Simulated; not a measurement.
The parent structure is Al₂Cu (space group I4/mcm, No. 140).

```
CELL_PARAMETERS angstrom
     -3.00310     3.00310     2.39527
      3.00310    -3.00310     2.39527
      3.00310     3.00310    -2.39527
ATOMIC_POSITIONS crystal
  Al 0.65900 0.15900 0.81801
  Al 0.84100 0.65900 0.50000
  Al 0.15900 0.34100 0.50000
  Al 0.34100 0.84100 0.18199
  Cu 0.25000 0.25000 0.00000
  Cu 0.75000 0.75000 0.00000
```

Method: r2SCAN (PAW, spin-orbit coupling left out), earlier PAW set.

One change was made to it. Results:

| quantity | base | after |
|---|---|---|
| volume per atom | 14.40 Å³ | 18.15 Å³ |
| band gap | zero | zero |
| c/a ratio | 0.798 | 1.364 |

Task: What was done to the base?
(A) Al → Re
(B) Cu → As
(C) Cu → Cd

Result: B, Cu → As. For comparison, the volume per atom in the other runs: Cu → Cd gives 19.58 Å³; Al → Re gives 13.58 Å³.

Whether these cells are dynamically stable was not tested. As relaxed here, Al2As, Al2Cd and Re2Cu are hypothetical phases, not in the database extracts checked. All final runs are without spin polarisation. Al2As changed shape or symmetry markedly on relaxing and may have left the parent's structure type.
